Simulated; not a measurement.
Consider ZnSe in the zinc blende structure (space group F-43m, No. 216; a = 5.733 Å). Axes: x, y, z lie along the cube axes.

Method: DFT with PBE, PAW potentials and a 420 eV plane-wave cutoff, no spin-orbit coupling.

For the base:

| Item | Result |
|---|---|
| Valence-band top at Γ | 0.00, 0.00, 0.00 eV |
| Electron mass | 0.090 mₑ (at Γ) |
| Band gap | 1.15 eV |

Modification: uniaxial strain ε_zz = +1.00 %, all other strain components held at zero; the atoms relax in the strained cell.

**Question.** Predict the new stress, valence-band top at Γ, electron mass and band gap.

**Answer.** The stress (xx, yy, zz, yz, xz, xy; compression positive) comes out as (-0.44, -0.44, -0.79, 0.00, 0.00, 0.00) GPa; the valence-band top at Γ (three highest levels, from the VBM) goes from 0.00, 0.00, 0.00 eV to 0.00, 0.00, -0.04 eV; the electron mass goes from 0.090 mₑ (at Γ) to 0.087 mₑ (at Γ); the band gap shrinks by 0.05 eV, from 1.15 eV to 1.10 eV.

Effective masses come from finite differences of ±0.01 Å⁻¹. Stability against distortions was not tested.
